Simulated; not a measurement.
# GaP: response to strain

Base system: GaP in the zinc blende structure (space group F-43m, No. 216; a = 5.506 Å). Axes: x, y, z lie along the cube axes.

Strains are applied to the cell and any free atomic positions relax; under biaxial strain the out-of-plane vector relaxes too.

The values are results of PBE (PAW, no SOC), not measurements.

Candidates:
(a) biaxial strain −0.50 %, plane normal [001], relaxed out of plane
(b) biaxial strain −1.00 %, plane normal [001], relaxed out of plane
(c) biaxial strain +2.00 %, plane normal [001], relaxed out of plane
(d) biaxial strain −3.00 %, plane normal [001], relaxed out of plane

Order them by out-of-plane strain, highest first.

(d) biaxial strain −3.00 %, plane normal [001], relaxed out of plane (+2.49 %), (b) biaxial strain −1.00 %, plane normal [001], relaxed out of plane (+0.84 %), (a) biaxial strain −0.50 %, plane normal [001], relaxed out of plane (+0.42 %), (c) biaxial strain +2.00 %, plane normal [001], relaxed out of plane (-1.68 %)

Whether these cells are dynamically stable was not tested.
